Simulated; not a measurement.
The reference is KCl in the rock salt structure (space group Fm-3m, No. 225).

```yaml
crystal:
  lattice:
    - [0.00000, 3.19072, 3.19072]
    - [3.19072, 0.00000, 3.19072]
    - [3.19072, 3.19072, 0.00000]
  atoms:
    - { symbol: K, position: [0.00000, 0.00000, 0.00000] }
    - { symbol: Cl, position: [0.50000, 0.50000, 0.50000] }
```

Cartesian axes are those of the cell as printed.

The values are results of Kohn–Sham DFT with the PBE functional, run with PAW and 420 eV plane waves, scalar-relativistic without spin-orbit coupling, not measurements.

Base values:

* **Pressure**: 0.00 GPa
* **Valence-band top at Γ**: 0.00, 0.00, 0.00 eV

Now apply this change: tensile biaxial strain of 1.00 % in the plane normal to [001], as in epitaxy on a mismatched substrate; the out-of-plane cell vector and the atoms relax.

Task: Estimate the effect on the pressure.

Result: The pressure (mean of the normal stresses, compression positive) goes from zero to -0.25 GPa.

Task: What does the calculation give for the valence-band top at Γ after the change?

Result: The valence-band top at Γ (three highest levels, from the VBM) changes from 0.00, 0.00, 0.00 eV to 0.00, -0.01, -0.01 eV.

Task: What happens to the ratio −ε⊥/ε∥?

Result: The ratio −ε⊥/ε∥ amounts to 0.34.

Task: What happens to the energy relative to the base?

Result: The energy increases by 0.8 meV/atom.

The levels and masses belong to the bands next to the band gap. Whether these cells are dynamically stable was not tested.
